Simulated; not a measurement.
TiCl4 on Si(100)-2x1:H with one OH

Substrate model: Si(100) 2x1 dimer surface, one row of 4 dimers, 5 layers, bottom layer H-capped and fixed, every top atom capped by H; cell 7.7 x 15.3 Å; one H replaced by OH; about 5 Å thick over the host's atoms, 24 atoms held; the lower dihydride is canted and the layers over it are shifted sideways by a few tenths of an Å, alike in all states. Method: PBE-D3(BJ) (plane waves to 420 eV, PAW). k mesh 2 x 1 x 1. The slab states were run without spin polarisation. No Hubbard U. Results hold for this slab, coverage and mesh. Each barrier is the saddle point's height over the relaxed start (climbing-image NEB, finished by a saddle search where needed); no vibrational corrections are included. A partial Hessian shows a single imaginary mode at each top, within the atoms moved. The ends were relaxed from one prepared geometry each.

1. TiCl4 exchanges a ligand with a surface O-H group and HCl forms: barrier 0.47 eV forward and 0.40 eV back, reaction energy +0.07 eV (the top comes from a saddle search started at the highest image of an unfinished band). The reagent first adsorbs with -0.71 eV.
2. H2O attacks the fragment of TiCl4 (once exchanged) and HCl forms, starting from the surface left by an earlier step (TiCl4 exchanges a ligand with a surface O-H group and HCl forms), after HCl has left: the path holds the step and a further gradual relaxation: its top lies 0.69 eV over the relaxed start, the energy is near +0.11 eV before the rise and +0.47 eV after the fall, and the fully relaxed end lies at +0.44 eV. The reagent first adsorbs with -0.44 eV. Moving HCl into the gas changes the energy by +0.33 eV.
3. H2O attacks the fragment of TiCl4 (twice exchanged) and HCl forms, starting from the surface left by an earlier step (the surface fragment of TiCl4 exchanges a second ligand with a neighbouring Si-H group), after HCl has left: barrier 0.71 eV forward and 0.28 eV back, reaction energy +0.42 eV. The reagent first adsorbs with -0.46 eV. Moving HCl into the gas changes the energy by +0.36 eV.

Sign convention: final minus initial. Adsorption energies are against the free molecule and the surface state that the step starts from.

The second exchange, which leads to the surface of step 3:
- the surface fragment of TiCl4 exchanges a second ligand with a neighbouring Si-H group: barrier 2.76 eV forward and 1.02 eV back, reaction energy +1.74 eV. HCl forms and Ti binds to the Si atom that lost its H, and also comes close to a second Si atom (formed: Si(32)-Ti(a0), Si(34)-Ti(a0), H(60)-Cl(a3); broken: Si(32)-H(60), Ti(a0)-Cl(a3)).
